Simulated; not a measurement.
## CaF2 under a change: O on a F site, symmetric start (arrangement A)

Consider an 18-atom supercell of CaF2 in the fluorite structure (space group Fm-3m, No. 225; a = 5.4391 Å) at its relaxed geometry.

One thing is altered: one F atom is replaced by O, atoms relaxed at fixed cell.

Computed with an electronic-structure code, r2SCAN, PAW, cutoff 500 eV, scalar-relativistic without spin-orbit coupling. Settings: 5×4×5 k-points, 0.01 eV Fermi–Dirac smearing.

The pressure goes from zero to 0.9 GPa and the gap of the supercell drops by 6.30 eV, from 8.03 eV to 1.73 eV. The energy gained by relaxation amounts to 0.05 eV and the largest displacement of a host atom from its site in the perfect cell is 0.05 Å. The mean distance from the defect site to its nearest host atoms increases by 0.03 Å, from 2.36 Å to 2.39 Å.

Other magnetic orders, which the real material may have, were not ruled out. The cell is small, so the values are those of an ordered compound at a high defect concentration; dilute-limit values will differ. The defect started on the symmetric site and kept its symmetry, so it may sit on a saddle. The defect cell is spin-polarised and ends with 1.0 μB.
